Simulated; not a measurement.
We consider NiAs-type NiAs, described by PBEsol (PAW).

Numerical settings: plane-wave cutoff 520 eV, 18×18×12 k mesh (along the axes of the cell as run), Fermi–Dirac smearing 0.05 eV, no spin polarisation, scalar-relativistic PAW data made under PBE.

Shape and atoms are relaxed at each volume.

Pressure at four volumes; x = ln(V/13.865 Å³). One pressure is withheld.

| V (Å³/atom) | x | P (GPa) |
|---|---|---|
| 13.310 | -0.0409 | 6.94 |
| 13.865 | 0.0000 | 0.00 |
| 14.142 | 0.0198 | -2.90 |
| 14.420 | 0.0392 | ? |

Task: Pass a parabola P(x) through the three rows shown, estimate the bulk modulus and its pressure derivative near zero pressure, and predict the withheld pressure.

Result: Slopes between the rows: (0.00 − (6.94))/(0.0000 − (-0.0409)) = -169.68 and (-2.90 − (0.00))/(0.0198 − (0.0000)) = -146.46 GPa. Their difference over the span 0.0607 is c = 23.22/0.0607 = 382.5 GPa, so P(x) = 6.94 + (-169.68)(x − (-0.0409)) + 382.5 (x − (-0.0409))(x − (0.0000)). At the middle row B = −dP/dx = −[-169.68 + 382.5 × 0.0409] = 154.0 GPa, and B′ = dB/dP = 2c/B = 5.0. At x = 0.0392 the parabola gives -5.45 GPa; the run gives -5.49 GPa. The Birch–Murnaghan fit to the energies at all volumes has B0 = 154 GPa and B′ = 4.8.

Note: the bulk modulus comes from volumes at which shape and atoms were relaxed.

The program is a first-principles code.
